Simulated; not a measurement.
# Short convergence ladders for the (100) slab of MgH2 (cut from a parent of space group no. 136; 12 atoms in the cell)

```xyz
12
Lattice="4.5336 0.0000 0.0000 0.0000 3.0291 0.0000 0.0000 0.0000 22.5775" Properties=species:S:1:pos:R:3 pbc="T T T"
Mg     0.0000     0.0000    10.1554
Mg     2.2668     1.5145     7.8886
H      1.3782     0.0000     7.0000
H      0.8886     1.5145     9.2668
H      3.6450     1.5145    11.0440
H      3.1554     0.0000     8.7772
Mg     0.0000     0.0000    14.6889
Mg     2.2668     1.5145    12.4222
H      1.3782     0.0000    11.5336
H      0.8886     1.5145    13.8004
H      3.6450     1.5145    15.5775
H      3.1554     0.0000    13.3107
```

Base method: PBE (plane waves, PAW).

Base settings: basis.ecutwfc = 30.9 Ry; kpoints.mp_grid.grid = 5 7 1; hamiltonian.xc = pbe; hamiltonian.pseudopotentials = {kind: paw} (the program's default PAW files); scf.occupations.method = fermi_dirac; scf.occupations.width = 0.0007 Ry.

The count of work is k-points × plane waves × bands × iterations; it is no time. 

**The k-point mesh**

Only quantities that move along the ladder and can be compared are tabulated.

```tsv
kpoints.mp_grid.grid	free energy less the last step's (meV/atom)	largest difference of a force vector from the last step's (eV/Å)	gap on the mesh (eV)	count of work / last
2 2 1	43.30	0.165	3.302	0.053
2 3 1	5.51	0.053	3.859	0.045
3 4 1	0.25	0.012	3.294	0.068
4 5 1	0.04	0.003	3.602	0.10
4 6 1	0.05	0.001	3.331	0.14
5 7 1	0.01	0.000	3.360	0.14
5 8 1	0.00	0.000	3.288	0.17
6 9 1	0.00	0.000	3.276	0.23
7 11 1	0.00	0.000	3.280	0.27
9 13 1	0.00	0.000	3.240	0.40
10 15 1	0.00	0.000	3.233	0.55
12 17 1	0.00	0.000	3.236	0.72
14 20 1	0.00	0.000	3.243	1.0
```

Coarsest kpoints.mp_grid.grid that holds the forces within 0.01 eV/Å of the last step, with all finer ones: 4 5 1, at 0.10 of the last step's count of work; the step before is off by 0.012 eV/Å.

Coarsest kpoints.mp_grid.grid that holds the free energy within 2 meV/atom of the last step, with all finer ones: 3 4 1, at 0.068 of the last step's count of work; the step before is off by 5.5 meV/atom.

The gap on the mesh jumps up and down from mesh to mesh; it is no smooth measure of convergence.

**The depth of the slab**

On a (100) slab of MgH2 (cut from a parent of space group no. 136; 6 atoms in the cell), and deeper slabs.

The mesh stays at the base's, so the ladder's end is converged at best in this setting alone.

Only quantities that move along the ladder and can be compared are tabulated.

```csv
atoms,gap on the mesh (eV),count of work / last
6,3.347,0.086
12,3.360,0.18
18,3.413,0.33
24,3.439,0.52
30,3.412,0.74
36,3.408,1.0
```

Smallest size that holds the gap on the mesh within 0.02 eV of the last step, with all finer ones: 30; the step before is off by 0.031 eV.

On the base run: the starting cell has typed, rounded lattice constants, without a prior relaxation at this level. The slab is cut from that crystal, and its faces are unrelaxed. Its lattice was rescaled by up to half a per cent. Another mesh or the band path of this cell gives a smaller gap, so this value is not converged in the mesh.

Keys are those of the program.
